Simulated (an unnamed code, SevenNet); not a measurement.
## TeO2 (P4₁2₁2, No. 92): properties by level of theory

| level (code) | lattice constant a (Å) | c axis length (Å) |
|---|---|---|
| SevenNet-0 (SevenNet) | (withheld) | (withheld) |
| PBEsol (unnamed code) | 4.838 | 7.469 |
| PBE-D4 (unnamed code) | (withheld) | (withheld) |
| r²SCAN (unnamed code) | 4.844 | 7.704 |
| r²SCAN-D4 (unnamed code) | (withheld) | 7.648 |

**Question.** Fill in the missing entries.

**Answer.** 
- SevenNet-0 (SevenNet), lattice constant a (Å): 4.996
- SevenNet-0 (SevenNet), c axis length (Å): 7.603
- PBE-D4 (unnamed code), lattice constant a (Å): 4.851
- PBE-D4 (unnamed code), c axis length (Å): 7.523
- r²SCAN-D4 (unnamed code), lattice constant a (Å): 4.806

The unnamed code's density-functional and Hartree–Fock values are scalar-relativistic unless marked +SOC, with PAW data made under PBE.

Computed values are for the static lattice.
